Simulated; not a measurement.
Migration barriers of interstitials in oxides: PBE bands (plane waves to 420 eV, PAW, climbing-image NEB) beside r2SCAN single points (500 eV) at the PBE geometries. Forward barriers of single hops from the lowest site run, static nuclei, no finite-size correction. The rows are a random draw from the bands that converged and passed our checks of state and shape. Saddle orders were checked for a part of the study's bands only and are not shown. Charge states are imposed.

```
Defect                                                    Route  Hop (Å), direction in the unit cell  End over start, densest mesh run (eV)                               Cell and PBE mesh  r2SCAN k-points  PBE (eV)  r2SCAN (eV)
--------------------------------------------  -----------------  -----------------------------------  -------------------------------------  ----------------------------------------------  ---------------  --------  -----------
interstitial Mg in wurtzite ZnO, charge +2    Mg moves farthest       1.94 along (-0.36, 0.28, 0.12)                                   0.14  72 sites, one k-point at (0.125, 0.250, 0.250)        same mesh      0.67         0.56
interstitial Al in rutile TiO2, charge +3     Al moves farthest        1.48 along (0.00, 0.00, 0.50)                                   0.00  72 sites, one k-point at (0.250, 0.250, 0.250)        same mesh      0.21          ___
interstitial Mg in beta Ga2O3, charge +2      Mg moves farthest      1.77 along (0.01, -0.50, -0.14)                                   0.00                                    120 sites, Γ        same mesh      0.37         0.41
interstitial Na in rutile TiO2, charge +1     Na moves farthest     1.77 along (-0.06, -0.38, -0.03)                                   0.13  72 sites, one k-point at (0.250, 0.250, 0.250)        same mesh      0.89         0.93
interstitial Mg in rock-salt MgO, charge +2   Mg moves farthest        2.12 along (0.50, 0.00, 0.00)                                   0.00                                     64 sites, Γ        same mesh      1.16         1.24
interstitial N in corundum, charge -1          O moves farthest       1.99 along (0.16, -0.16, 0.11)                                   0.00                                    120 sites, Γ        same mesh      1.25         1.13
interstitial Li in spinel ZnGa2O4, charge +1  Li moves farthest      2.53 along (-0.21, 0.00, -0.21)                                   0.00                                     56 sites, Γ        same mesh      0.32         0.31
interstitial O in alpha quartz, charge 0       O moves farthest        2.55 along (0.18, 0.37, 0.36)                                   0.00                                     72 sites, Γ        same mesh      1.24          ___
```

### Question
Some entries are withheld; supply them.

### Answer

- interstitial Al in rutile TiO2, charge +3, r2SCAN (eV): 0.20
- interstitial O in alpha quartz, charge 0, r2SCAN (eV): 1.37
